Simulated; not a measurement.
Pressure series in K2S

Consider K₂S in the anti-fluorite structure (space group Fm-3m, No. 225; a = 7.3360 Å).

Cell and atoms are relaxed at each pressure.

The values are results of PBEsol (PAW, no spin-orbit coupling), not measurements.

Notes on the quantities. enthalpy: H = E + PV relative to the base's energy.

| variant | enthalpy | band gap | density |
|---|---|---|---|
| base | – | 2.35 eV | 1.86 g/cm³ |
| pressure −2 GPa | -0.44 eV/atom | 2.03 eV | 1.62 g/cm³ |
| pressure −1 GPa | -0.21 eV/atom | 2.21 eV | 1.75 g/cm³ |
| pressure 0.3 GPa | +0.06 eV/atom | 2.38 eV | 1.88 g/cm³ |
| pressure 0.7 GPa | +0.14 eV/atom | 2.43 eV | 1.92 g/cm³ |
| pressure 1.5 GPa | +0.30 eV/atom | 2.50 eV | 1.98 g/cm³ |
| pressure 3 GPa | +0.58 eV/atom | 2.63 eV | 2.08 g/cm³ |
| pressure 5 GPa | +0.93 eV/atom | 2.76 eV | 2.20 g/cm³ |
| pressure 7.5 GPa | +1.36 eV/atom | 2.90 eV | 2.33 g/cm³ |
| pressure 10 GPa | +1.75 eV/atom | 3.01 eV | 2.44 g/cm³ |

Load acts through the strain it causes; cell and atoms are relaxed under it. Stability against distortions was not tested. Competing high-pressure phases were not computed.
